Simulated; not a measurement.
Formation energy of the bound charge states of C interstitial started as a split pair with N in zinc-blende BN (start: split with N; 64-site cell, 2×2×2 shifted sampling) against the Fermi level, B-rich (Δμ(C) = -0.53 eV, bounded by B13C2 (R-3m); only phases computed here count, gases as isolated molecules at 0 K). Level of theory: PBE, PAW (plane waves to 420 eV).

Set-up: 64-site cell; 2×2×2 shifted k-points; host gap 4.46 eV; charged states image-corrected; finite-size errors of tenths of an eV; flagged in the runs: a strain field that reaches the edge of the cell.

Left out: charge +2 (level within 0.1 eV of a band edge or past it).

| E_F − E_VBM (eV) | q = +1 | q = 0 | q = −1 |
|---|---|---|---|
| 0.00 | 9.48 | 11.21 | 14.62 |
| 0.56 | 10.04 | 11.21 | 14.06 |
| 1.12 | 10.60 | 11.21 | 13.51 |
| 1.67 | 11.16 | 11.21 | 12.95 |
| 2.23 | 11.72 | 11.21 | 12.39 |
| 2.79 | 12.27 | 11.21 | 11.83 |
| 3.35 | 12.83 | 11.21 | 11.27 |
| 3.90 | 13.39 | 11.21 | 10.72 |
| 4.46 | 13.95 | 11.21 | 10.16 |

Crossings of the lowest lines: (+1/0) at 1.72 eV; (0/−1) at 3.41 eV.
